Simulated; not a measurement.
BP (F-43m), PBEsol with spin-orbit coupling, rigid bands: Condition of this run: hydrostatic pressure 2 GPa (the target of the relaxation). band gap 1.08 eV, N_c = 4.13e19 cm⁻³ and N_v = 2.52e19 cm⁻³ at 300 K, conductivity masses of 0.330 mₑ (electrons) and 0.423 mₑ (holes). Take k_BT = 0.02585 eV.

Question: A film of it is 8 nm thick. Estimate the confinement energies in an infinite well.

Answer: ħ²π²/(2m t²) = 0.376 eV·nm²/(m/mₑ × t²) gives 17.8 meV for electrons and 13.9 meV for holes, so the gap would widen to about 1.11 eV. Finite barriers and nonparabolic bands lower this, and with several valleys or bands the heaviest mass along the normal sets the lowest level, not this average.

Question: Find the intrinsic carrier density and the intrinsic Fermi level.

Answer: n_i = √(N_c N_v) exp(−E_g/2k_BT) = 3.23e19 × exp(−20.89) = 2.7e10 cm⁻³. The level lies (k_BT/2) ln(N_v/N_c) = -6 meV from mid-gap (positive towards the conduction band). Each 0.1 eV added to the gap lowers n_i by a factor of 6.9.

Question: What thermal injection velocity √(2k_BT/πm) limits a ballistic channel?

Answer: 9.37e6 cm/s for electrons and 8.27e6 cm/s for holes, a ratio of √(m_h/m_e) = 1.13, for dilute carriers.

Rigid, parabolic bands with the computed gap; masses take one relaxation time for all states.
